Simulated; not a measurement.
Base system: SiO2 in the rutile structure (space group P4_2/mnm, No. 136).

```
CELL_PARAMETERS angstrom
      4.23616     0.00000     0.00000
      0.00000     4.23616     0.00000
      0.00000     0.00000     2.69045
ATOMIC_POSITIONS crystal
  Si 0.50000 0.50000 0.50000
  Si 0.00000 0.00000 0.00000
  O  0.80699 0.80699 0.50000
  O  0.30699 0.69301 0.00000
  O  0.69301 0.30699 0.00000
  O  0.19301 0.19301 0.50000
```

The other end (x = 1) is SiC$_{2}$ in the rutile structure (space group P4_2/mnm, No. 136; a hypothetical phase, not in the database extracts checked): 10.15 Å³/atom, gap zero; this end may not be an ambient phase.

Method: PBE, PAW, 420 eV (no SOC).

It is then changed as follows: a fraction x = 0.25 of the O sites is given to C, ordered in a cell of 12 atoms (starting symmetry C2/m) and fully relaxed.

Tabulated Pauling electronegativity and covalent radius: O 3.44, 0.66 Å; C 2.55, 0.76 Å.

Starting cell:

```yaml
crystal:
  lattice:
    - [0.00000, -4.32636, 0.00000]
    - [-4.32636, 0.00000, -2.74774]
    - [4.32636, 0.00000, -2.74774]
  atoms:
    - { symbol: Si, position: [0.50000, 0.50000, 0.00000] }
    - { symbol: Si, position: [0.50000, 0.00000, 0.50000] }
    - { symbol: Si, position: [0.00000, 0.00000, 0.00000] }
    - { symbol: Si, position: [0.00000, 0.50000, 0.50000] }
    - { symbol: O, position: [0.19301, 0.34651, 0.15349] }
    - { symbol: C, position: [0.19301, 0.84651, 0.65349] }
    - { symbol: O, position: [0.30699, 0.84651, 0.15349] }
    - { symbol: O, position: [0.30699, 0.34651, 0.65349] }
    - { symbol: O, position: [0.69301, 0.65349, 0.34651] }
    - { symbol: O, position: [0.69301, 0.15349, 0.84651] }
    - { symbol: C, position: [0.80699, 0.65349, 0.84651] }
    - { symbol: O, position: [0.80699, 0.15349, 0.34651] }
```

What happens to the mixing energy?

The mixing energy is +0.02 eV/atom (to 0.01 eV only: unlike meshes or grids) (against an end that may be hypothetical).

What does the calculation give for the deviation of the volume from the linear after the change?

The deviation of the volume from the linear (Vegard-type) interpolation amounts to -2.8 %. During relaxation the C atoms pair up into C–C bonds of 1.40 Å, so this and the mixing energy belong to a reconstructed cell, not to C simply sitting on the O sites of rutile.

These are small ordered cells, not random alloys; other orderings at the same x differ. No phonon test of stability was made. The final runs are not spin-polarised. A zero or small gap of Si2CO3 can be the functional's error rather than a property of the material.
